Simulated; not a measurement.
Surface: Si(100) 2x1 dimer surface, one row of 4 dimers, 5 layers, bottom layer H-capped and fixed, every top atom capped by H; cell 7.7 x 15.3 Å; two neighbouring H replaced by OH; about 5 Å thick over the host's atoms, 24 atoms held; the lower dihydride is canted and the layers over it are shifted sideways by a few tenths of an Å, alike in all states. These are PBE-D3(BJ) (plane waves to 420 eV, PAW) values and carry that method's errors. k mesh 2 x 1 x 1. The slab states were run without spin polarisation. A thicker slab, a larger cell or a denser mesh can move such energies by a tenth of an eV or more. All energies are electronic energies at 0 K, without vibrations. Each state was relaxed from one prepared geometry.

One BF3 a cell is brought to Si(100)-2x1:H with two OH. Relaxed result near the molecule:

```
atom    x (Å)   y (Å)   z (Å)
------  -----  ------  ------
Si(34)  4.068   8.317   7.450
Si(38)  4.713  10.272   6.367
H(61)   4.614  12.129   9.021
O(62)   4.444   8.303   9.183
H(63)   3.631   8.321   9.737
O(64)   9.243   8.241   9.262
H(65)   8.355   8.091   9.654
B(a0)   5.773   8.833   9.904
F(a1)   5.351   9.350  11.095
F(a2)   6.336   9.750   9.025
F(a3)   6.612   7.717  10.037
```

What is the adsorption energy against the free BF3 and the slab before, and how much of it is dispersion?

-0.85 eV (negative: bound); the D3 term gives -0.26 eV of it. Bonds to the surface: O(62)-B(a0) 1.60 Å.
